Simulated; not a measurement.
YN: uniaxial strain ε_yy = −3.43 %

Start from YN in the rock salt structure (space group Fm-3m, No. 225; a = 4.8561 Å). Axes: x, y, z lie along the cube axes.

Now apply this change: uniaxial strain ε_yy = −3.43 %, all other strain components held at zero; the atoms relax in the strained cell.

All numbers come from PBEsol, without spin-orbit coupling. Settings: 12×12×12 k-points, 0.05 eV Fermi–Dirac smearing.

The volume per atom falls by 0.49 Å³, from 14.31 Å³ to 13.82 Å³ and the shortest interatomic distance decreases by 8.3 pm (242.8 pm → 234.5 pm). The energy grows by 21 meV/atom and the pressure (mean of the normal stresses, compression positive) goes from zero to 6.9 GPa. The band gap becomes zero (base: 0.08 eV) and the stress (xx, yy, zz, yz, xz, xy; compression positive) comes out as (3.1, 14.7, 3.1, 0.0, 0.0, 0.0) GPa (rough).

A case with no gap was solved on a k-mesh chosen for an insulator, which is coarse for it. Without a gap, meshes like the base's 12×12×12 leave anisotropic stresses uncertain by several tenths of a GPa, and small strain energies with them. Whether these cells are dynamically stable was not tested. The base started in Pnma and relaxed to Fm-3m at this level. The final runs are not spin-polarised. A zero or small gap of YN can be the functional's error rather than a property of the material.
